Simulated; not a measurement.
# SiS2 (Ibam, No. 72)

Calculation: r²SCAN+rVV10 (plane waves, PAW).

Numerical settings: plane-wave cutoff 560 eV, 8×8×8 k mesh, Fermi–Dirac smearing 0.01 eV, scalar-relativistic PAW data made under PBE.

Cell (relaxed at this level):

```cif
data_S8Si4
_chemical_formula_sum 'S8 Si4'
_space_group_name_H-M_alt 'Ibam'
_space_group_IT_number 72
_space_group_name_Hall '-I 2 2c'
_cell_length_a 5.54665
_cell_length_b 9.53016
_cell_length_c 5.52552
_cell_angle_alpha 90.000
_cell_angle_beta 90.000
_cell_angle_gamma 90.000
loop_
_space_group_symop_operation_xyz
  'x, y, z'
  '-x, -y, -z'
  '-x, -y, z'
  'x, y, -z'
  'x, -y, -z+1/2'
  '-x, y, z+1/2'
  '-x, y, -z+1/2'
  'x, -y, z+1/2'
  'x+1/2, y+1/2, z+1/2'
  '-x+1/2, -y+1/2, -z+1/2'
  '-x+1/2, -y+1/2, z+1/2'
  'x+1/2, y+1/2, -z+1/2'
  'x+1/2, -y+1/2, -z'
  '-x+1/2, y+1/2, z'
  '-x+1/2, y+1/2, -z'
  'x+1/2, -y+1/2, z'
loop_
_atom_site_label
_atom_site_type_symbol
_atom_site_symmetry_multiplicity
_atom_site_Wyckoff_symbol
_atom_site_fract_x
_atom_site_fract_y
_atom_site_fract_z
_atom_site_occupancy
S1 S 8 j 0.21066 0.11860 0.00000 1
Si1 Si 4 a 0.00000 0.00000 0.25000 1
```
(The calculation used a cell of 6 atoms; values per cell refer to that cell.)

For SiS2 (Ibam, No. 72), the band gap is 3.10 eV (indirect) and the smallest direct gap on the k points sampled is 3.43 eV. The Γ–Γ gap is 4.37 eV.

Computing time: roughly 90 core-seconds.
